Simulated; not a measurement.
A user runs the unnamed code on CsPbBr₃ (Pnma, 20 atoms in the cell) and asks whether the run is sound. The aim is a self-consistent single point with DFT, LDA (PW92), plane waves, PAW files made with PBE.

Cell that was meant: a = 8.4260 Å, b = 11.8397 Å, c = 8.0743 Å, α = 90.00°, β = 90.00°, γ = 90.00°.

Part of the input:

Unnamed-code input:
```yaml
    - { symbol: Br, position: [0.201020, 0.468300, 0.802790] }
basis:
  ecutwfc: 30.9 Ry
  ecutrho_ratio: 1
kpoints:
  mp_grid:
    grid: [2, 1, 2]
```

The program printed (abridged):

```
   [... lines left out ...]
PAW frozen core: Br, regenerated for the run's functional, and the local potential with it
Initial density: superposition of atomic densities (chi_scale 0.1, normalization cell, long waves kept (reshape's long-wave potential 0.00 eV rms))
Initial wavefunctions: pseudopotential atomic-orbital guess
Eigensolver: davidson
Functional: x = slater, c = lda
SCF iter   1: F=—  HF=-100792.162591 eV  |F-HF|=—  |Δ(HF+E_count)|=         —  Δρ=2.01e-2  dr2=1.05e1  ethr=3.10e-3  ⟨swp⟩=5.5  Hψ=1571  notcnv=0  defer=60
all-band conjugate gradients solve this SCF's bands
preconditioner: auto → Resta (q_TF=auto, 2.117 Å⁻¹)
SCF iter   2: F=—  HF=-100788.475656 eV  |F-HF|=—  |Δ(HF+E_count)|=    3.69e0  Δρ=9.80e-3  dr2=3.22e0  ethr=3.10e-3  ⟨swp⟩=3.0  Hψ=750  notcnv=0  defer=68
   [... lines left out ...]
SCF iter   6: F=—  HF=-100786.777795 eV  |F-HF|=—  |Δ(HF+E_count)|=   1.29e-4  Δρ=3.17e-5  dr2=1.03e-5  ethr=2.06e-7  ⟨swp⟩=2.0  Hψ=645  notcnv=0  defer=72
SCF iter   7: F=—  HF=-100786.777560 eV  |F-HF|=—  |Δ(HF+E_count)|=   2.34e-4  Δρ=7.42e-6  dr2=7.11e-7  ethr=5.85e-9  ⟨swp⟩=2.0  Hψ=770  notcnv=0  defer=66
SCF iter   8: F=-100786.777561 eV  HF=-100786.777561 eV  |F-HF|=2.90e-9  |Δ(HF+E_count)|=   4.43e-7  Δρ=1.87e-6  dr2=4.66e-8  ethr=5.68e-11  ⟨swp⟩=19.2  Hψ=3086  notcnv=0
SCF 1 converged in 8 iterations: F = -100786.777561 eV  dr2 = 4.66e-8
Free energy (F): -100786.777561 eV
Internal energy: -100786.777561 eV  (E = F + TS)
E sigma→0 (E₀):  -100786.777561 eV
Fermi energy:    3.003656 eV
--- Forces (eV/Å), atoms counted from 1 ---
  atom   1  Cs    -0.04241032    -0.00000000    -0.02112870
  atom   2  Cs     0.04241032     0.00000000     0.02112870
  atom   3  Cs     0.04241032    -0.00000000    -0.02112870
  atom   4  Cs    -0.04241032     0.00000000     0.02112870
  atom   5  Pb     0.00000000    -0.00000000    -0.00000000
  atom   6  Pb     0.00000000     0.00000000     0.00000000
  atom   7  Pb     0.00000000    -0.00000000    -0.00000000
  atom   8  Pb     0.00000000     0.00000000     0.00000000
   [... lines left out ...]
  P = ⅓ Tr σ = -1.7609 GPa (-17.609 kbar)
  The stress holds the Pulay correction, which leaves out the density cutoff's part. Without it, at fixed plane waves, as pw.x and ABINIT print it …
   [... lines left out ...]
```

Can these results be used? Check the input.

The run is not sound. The fault is a density cutoff or grid that is too coarse. The density and potential grid has to resolve products of orbitals and any augmentation charge. To fix it, restore the density cutoff. The run converged in 8 iterations without an error; against the sound input the free energy rises by 12.9 meV/atom, the pressure goes from -1.40 to -1.76 GPa, the largest force stays at 0.197 eV/Å and the gap on the mesh hardly changes (1.812 to 1.815 eV). The full log also holds (shortened here): “WARN basis.ecutrho_ratio = 1 (ecutrho = 420.4159175005146 eV) is below the records' recommended cutoff”. At a fixed set of plane waves, without the program's Pulay estimate, the pressure is -1.77 GPa against -1.42 GPa.

The sound input it was made from differs as follows (other fixes are possible):
```diff
-  ecutrho_ratio: 1
```

With that input, the run converged in 8 iterations: free energy E − TS (on the zero of these files) -100787.0354 eV; top of the valence band (on the code's own zero) 3.00 eV; gap on the k-point mesh 1.81 eV; pressure -1.40 GPa; largest force (vector length) 0.197 eV/Å (DFT, LDA (PW92), plane waves, PAW files made with PBE).

On the sound input: the starting cell comes from a database of computed structures (which also holds hypothetical and non-ambient phases and stackings), without a prior relaxation at this level. Its lattice was rescaled by a random factor within 2.5 % of one. Spin-orbit coupling is off. The unnamed code's pressure includes its estimate of the finite-basis (Pulay) stress.
